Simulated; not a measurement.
We look at the formation energy of Ag2O (Pn-3m) from the elements. Reaction: 2 Ag (fcc) + 1/2 O2 (gas) → Ag2O (Pn-3m). Negative: the products are lower in energy. The value is per atom of the solid.

Ag2O (Pn-3m), 6 atoms in the cell; metallic (partly filled levels) with PBE. Conventional cell: a = b = c = 4.8121 Å, α = β = γ = 90.00°.

The program with PAW potentials; structures come from PBE relaxations, nuclei static, no net charge. The program runs with its default PAW set. Other levels take these structures. HSE06 runs on coarser k-point meshes, mended by the PBE difference between the two meshes. Some cells are metallic or hold partly filled levels, where a hybrid on a coarse mesh is less sure. The lattices are those relaxed with PBE, so at other levels the solids can be strained, which adds to the spread. A dispersion term (D3(BJ), or D4 for r2SCAN) was computed beside these levels and is taken off wherever the name lacks it. The state moves with the level: Ag2O (Pn-3m) is free of partly filled levels with HSE06 but metallic or partly filled with PBE.

Measured enthalpy at 298 K, from tabulated formation enthalpies: -0.11 eV/atom (as tabulated in Friedrich and co-workers, 2018, arXiv:1811.08952). It holds thermal and zero-point parts that the computed values lack, which would shift all levels alike, taken here as about 0.04 eV/atom at most.

Task: Which of the levels (PBE, LDA, PBEsol, RPBE, HSE06) reproduces the measured value best, and by how much do the others miss?

Result: 
```csv
Level,computed (eV/atom),computed less measured
LDA,-0.12,-0.01
PBE,-0.09,0.02
RPBE,-0.07,0.04
HSE06,-0.07,0.04
PBEsol,-0.04,0.07
```

LDA comes closest as the numbers stand, but a common shift within 0.04 eV/atom could hand that to PBE or RPBE or HSE06; PBEsol misses by 0.07 eV/atom.
